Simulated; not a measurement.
Base system: HfO2 in the fluorite structure (space group Fm-3m, No. 225; a = 5.098 Å). Axes: x, y, z lie along the cube axes.

Level of theory: DFT with PBE, PAW potentials and a 420 eV plane-wave cutoff, no spin-orbit coupling.

Before the change:

- Pressure = 0.0 kbar
- Band gap = 3.75 eV

Now apply this change: biaxial strain +0.34 %, plane normal [001], relaxed out of plane (Cartesian); in-plane vectors clamped, the third vector and the atoms free.

Question: What happens to the pressure, energy relative to the base and band gap?

Answer: The pressure (mean of the normal stresses, compression positive) goes from zero to -13.6 kbar; the energy rises by 0.5 meV/atom; the band gap shrinks by 0.05 eV to 3.70 eV.

With Hf present, leaving out spin-orbit coupling can change the band edges. Whether these cells are dynamically stable was not tested. This is not the structure that HfO2 has at room temperature and ambient pressure.
